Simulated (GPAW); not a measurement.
Input and output of a self-consistent single point for HgS (F-43m, 2 atoms in the cell) (GPAW).

Level of theory: LDA (Perdew-Wang 92), GPAW PAW datasets LDA (gpaw-data 1.0.1) (plane waves; GPAW 25.7.0).

```
HgS
1.0
    0.00000     2.92363     2.92363
    2.92363     0.00000     2.92363
    2.92363     2.92363     0.00000
Hg S
1 1
Cartesian
  0.00000   0.00000   0.00000
  1.46182   1.46182   1.46182
```

Reference input (self-consistent single point, DFT PBE, plane waves, GPAW PAW datasets PBE (gpaw-data 1.0.1)): mode = pw; ecut = 600 eV; xc = PBE; kpts = 13 13 13; mesh shift (steps) = 0 0 0; occupations.name = fermi-dirac; occupations.width = 0.05 eV; nbands = -6; convergence.density = 1e-05 e/electron; symmetry.symmorphic = false; symmetry.tolerance = 0.0005; maxiter = 150. This run's input differs from it in these lines:

```diff
@@ -13,3 +13,3 @@
 calc = GPAW(mode={'name': 'pw', 'ecut': 600},
-            xc='PBE',
+            xc='LDA',
             kpts=(13, 13, 13),
```

Its files differ too (potentials: GPAW PAW datasets LDA (gpaw-data 1.0.1)).

Log, with long lists cut:

```
     iter     time        total  log10-change:
                         energy   eigst   dens
iter:   1 --:--:--    -7.080808
iter:   2 --:--:--    -7.021862   -1.11  -1.31
iter:   3 --:--:--    -6.815995   -1.33  -1.35
iter:   4 --:--:--    -6.798928   -2.71  -1.74
iter:   5 --:--:--    -6.827754   -1.84  -1.75
iter:   6 --:--:--    -6.792850   -2.75  -2.13
iter:   7 --:--:--    -6.792371   -4.42  -2.72
iter:   8 --:--:--    -6.793022c  -4.41  -2.80
iter:   9 --:--:--    -6.793173c  -5.28  -3.18
iter:  10 --:--:--    -6.793317c  -4.63  -3.20
iter:  11 --:--:--    -6.793286c  -6.19  -3.33
iter:  12 --:--:--    -6.793234c  -5.62  -3.48
iter:  13 --:--:--    -6.793234c  -6.69  -3.98
iter:  14 --:--:--    -6.793234c  -7.48c -4.10
iter:  15 --:--:--    -6.793234c  -7.71c -4.14
iter:  16 --:--:--    -6.793234c  -8.64c -4.15
iter:  17 --:--:--    -6.793233c  -6.78  -4.18
iter:  18 --:--:--    -6.793233c  -8.16c -4.42
iter:  19 --:--:--    -6.793233c  -7.64c -4.46
iter:  20 --:--:--    -6.793233c  -9.00c -4.87
iter:  21 --:--:--    -6.793233c  -8.74c -4.93
iter:  22 --:--:--    -6.793233c  -9.38c -5.48c
Converged after 22 iterations.

Dipole moment: (-2.800341, -2.800341, -2.800341) |e|*Ang

Energy contributions relative to reference atoms: (reference = -543689.545023)

Kinetic:        +29.761394
Potential:      -24.636525
External:        +0.000000
XC:              -9.722196
Entropy (-ST):   -0.000223
Local:           -2.195794
SIC:             +0.000000
--------------------------
Free energy:     -6.793345
Extrapolated:    -6.793233

Showing only first 2 kpts
 Kpt  Band  Eigenvalues  Occupancy
  0    10      4.15255    1.81839
  0    11      4.15255    1.81839
  0    12      4.15255    1.81839
  0    13     10.00097    0.00000

  1    10      3.99002    1.99229
  1    11      3.99002    1.99229
  1    12      4.74859    0.00013
  1    13      9.60335    0.00000

Fermi level: 4.26775

No gap
No difference between direct/indirect transitions
Energy (eV): -6.793233

Forces in eV/Ang:
  0 Hg    0.00000    0.00000    0.00000
  1 S     0.00000   -0.00000    0.00000

Stress tensor:
     0.004627     0.000000     0.000000
     0.000000     0.004627    -0.000000
     0.000000    -0.000000     0.004627
Stress (GPa, Voigt): [ 0.7414  0.7414  0.7414 -0.      0.      0.    ]
```

The run converged in 22 iterations. GPAW prints stress with tension positive. Against the reference run the pressure goes from 4.95 to -0.74 GPa.

The starting cell comes from a database of computed structures (which also holds hypothetical and non-ambient phases and stackings), without a prior relaxation at this level. Its lattice was rescaled by a random factor within 2.5 % of one. The run gives no clean gap (levels at the Fermi energy touch, overlap or are partly filled at this smearing), which alone does not show that the compound is a metal.

Cost on one core of a shared machine: roughly 80 s.
